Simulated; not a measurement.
End structure of OH on the 1x1 (110) surface of zinc-blende GaAs (cut with top plane As + Ga), one in a 2x1 cell, started at the site 'top As':

```yaml
crystal:
  lattice:
    - [8.12558, 0.00000, 0.00000]
    - [0.00000, 5.74565, 0.00000]
    - [0.00000, 0.00000, 27.50000]
  atoms:
    - { symbol: As, position: [0.00000, 0.76212, 0.34384] }
    - { symbol: As, position: [0.50000, 0.76212, 0.34384] }
    - { symbol: Ga, position: [0.25000, 0.55290, 0.36878] }
    - { symbol: Ga, position: [0.75000, 0.55290, 0.36878] }
    - { symbol: As, position: [0.25000, 0.22684, 0.42632] }
    - { symbol: As, position: [0.75000, 0.22684, 0.42632] }
    - { symbol: Ga, position: [0.00000, 0.97491, 0.42348] }
    - { symbol: Ga, position: [0.50000, 0.97491, 0.42348] }
    - { symbol: As, position: [0.99815, 0.73199, 0.49958] }
    - { symbol: As, position: [0.50139, 0.73375, 0.50009] }
    - { symbol: Ga, position: [0.25102, 0.48259, 0.49990] }
    - { symbol: Ga, position: [0.74828, 0.47685, 0.50103] }
    - { symbol: As, position: [0.25486, 0.22048, 0.57264] }
    - { symbol: As, position: [0.74777, 0.23805, 0.57712] }
    - { symbol: Ga, position: [0.99475, 0.98599, 0.57308] }
    - { symbol: Ga, position: [0.50766, 0.96561, 0.57696] }
    - { symbol: As, position: [0.99537, 0.71081, 0.64453] }
    - { symbol: As, position: [0.49245, 0.77700, 0.65965] }
    - { symbol: Ga, position: [0.27004, 0.53826, 0.63060] }
    - { symbol: Ga, position: [0.72227, 0.48051, 0.65448] }
    - { symbol: O, position: [0.02103, 0.90860, 0.69658] }
    - { symbol: H, position: [0.13767, 0.90951, 0.70505] }
```

Slab: 22 atoms, 8.6 Å thick at the start under the adsorbate (thin: gaps and levels are the slab's own); k 3x4x1, smearing 0.01 eV, dipole-corrected; single point; no symmetry held, on the structure that PBE left; spin-polarised, ending with about 1.0 μB a cell; orders that need a larger cell were not tried, no spin-orbit, no U, no dispersion correction. The program's check for a lower electronic state was not made.

A negative adsorption energy means that the adsorbate is more stable on the surface than in its reference.

**Question.** Estimate the change of the step from the bottom to the top vacuum level, against the clean slab that r2SCAN, at the PBE geometry and the start's symmetry run with an electronic-structure code returns for this input.

**Answer.** 0.046 eV

**Question.** Give the adsorption energy against H2O(g) − ½ H2(g) at the same level at the level r2SCAN, at the PBE geometry and the start's symmetry.

**Answer.** 1.24 eV
